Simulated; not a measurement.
Start from V$_{3}$Ge in the A15 (Cr3Si type) structure (space group Pm-3n, No. 223; a = 4.705 Å). Axes: x, y, z lie along the cube axes.

All numbers come from an electronic-structure code, PBEsol, PAW, cutoff 420 eV, scalar-relativistic without spin-orbit coupling.

Strains are applied to the cell and any free atomic positions relax; under biaxial strain the out-of-plane vector relaxes too.

One change was made to it. Results:

| quantity | base | after |
|---|---|---|
| pressure (mean of the normal stresses, compression positive) | 0.0 GPa | 3.1 GPa |
| energy relative to the base (free energy F) | 0 meV/atom | +2.3 meV/atom |

**Question.** Name the change that was made.
A. biaxial strain −0.99 %, plane normal [110], relaxed out of plane
B. uniaxial strain ε_zz = −1.49 %
C. biaxial strain +4.11 %, plane normal [001], relaxed out of plane
D. tensor shear ε_xz = +0.83 %

**Answer.** B, uniaxial strain ε_zz = −1.49 %. For comparison, the pressure in the other runs: biaxial strain +4.11 %, plane normal [001], relaxed out of plane gives -8.1 GPa; biaxial strain −0.99 %, plane normal [110], relaxed out of plane gives 1.7 GPa; tensor shear ε_xz = +0.83 % gives 0.0 GPa.

Without a gap, meshes like the base's 10×10×10 leave anisotropic stresses uncertain by several tenths of a GPa, and small strain energies with them. No phonon test of stability was made. Starting moments died away, wholly or in part, for the base; another magnetic solution may exist. All final runs are without spin polarisation.
